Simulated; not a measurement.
**A computed series for CdSe: element substitutions**

Start from CdSe in the zinc blende structure (space group F-43m, No. 216; a = 6.196 Å).

Each row replaces one element on all its sites; cell and atoms are relaxed.

The values are results of PBE, without spin-orbit coupling, not measurements.

```json
[
 {"case": "base", "band gap": "0.49 eV", "lattice parameter a": "6.196 Å"},
 {"case": "Se → Os", "band gap": "zero", "lattice parameter a": "6.031 Å"},
 {"case": "Se → Ru", "band gap": "zero", "lattice parameter a": "6.003 Å"},
 {"case": "Se → S", "band gap": "1.04 eV", "lattice parameter a": "5.927 Å"},
 {"case": "Se → Br", "band gap": "zero", "lattice parameter a": "6.866 Å"}
]
```

Spin-orbit coupling, missing from the scalar runs, can matter with Os. Whether these cells are dynamically stable was not tested. As relaxed here, CdOs, CdRu and CdBr are hypothetical phases, not in the database extracts checked. The final runs are not spin-polarised. An odd electron count without spin: CdBr. CdOs and CdRu have a high density of states at the Fermi level and may be magnetic at this level.
